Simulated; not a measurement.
A computed series for CdS: response to strain

Take CdS in the zinc blende structure (space group F-43m, No. 216; a = 5.824 Å) as the base. Axes: x, y, z lie along the cube axes.

Strains are applied to the cell and any free atomic positions relax; under biaxial strain the out-of-plane vector relaxes too.

Level of theory: PBEsol/PAW, scalar-relativistic without spin-orbit coupling.

Candidates:
(a) biaxial strain −1.50 %, plane normal [001], relaxed out of plane
(b) biaxial strain +2.00 %, plane normal [001], relaxed out of plane
(c) biaxial strain −1.00 %, plane normal [001], relaxed out of plane
(d) biaxial strain +1.50 %, plane normal [001], relaxed out of plane
(e) biaxial strain +2.50 %, plane normal [001], relaxed out of plane

### Question
Order them by out-of-plane strain, lowest first.

### Answer
(e) biaxial strain +2.50 %, plane normal [001], relaxed out of plane (-3.80 %), (b) biaxial strain +2.00 %, plane normal [001], relaxed out of plane (-3.03 %), (d) biaxial strain +1.50 %, plane normal [001], relaxed out of plane (-2.26 %), (c) biaxial strain −1.00 %, plane normal [001], relaxed out of plane (+1.46 %), (a) biaxial strain −1.50 %, plane normal [001], relaxed out of plane (+2.18 %)

No phonon test of stability was made.
